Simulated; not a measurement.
Defect migration in TiAl (P4/mmm): Ti vacancy, neutral cell. The step: a nearby Ti atom hops onto the vacant site; the atom moves 2.73 Å along (0.00, -0.97, 0.00) of the unit cell; the moving atom starts with neighbours 4 Al at 2.83, 4 Al at 2.86; 2 Ti at 2.82, Ti at 2.91 Å and ends with 4 Al at 2.83, 4 Al at 2.86; 2 Ti at 2.82, Ti at 2.91 Å. A PBE band (plane-wave PAW, a 2×2×2 k-point mesh shifted by half a step, 36 host sites, 39 SCF runs with any check of the saddle's order, static, no finite-size correction) gives a forward barrier of 1.32 eV. The program found a first-order saddle point. Forms of the defect that were not tried may lie lower.

Single points at the band's start and saddle point can refine it. Rough cost of one point, in units of the band's mean SCF on the same machine:

| Level | Cost of one point |
|---|---|
| PBE, a 4×4×4 k-point mesh shifted by half a step | about 4 |
| r2SCAN at 500 eV, a 2×2×2 k-point mesh shifted by half a step | about 2 |

**Question.** Which of these move the barrier by more than 0.1 eV, and how far does each move it?

**Answer.** PBE, a 4×4×4 k-point mesh shifted by half a step: -0.13 eV; r2SCAN at 500 eV, a 2×2×2 k-point mesh shifted by half a step: +0.14 eV. Each functional is compared with PBE at the same k-points.

The program is a code for electronic structure.
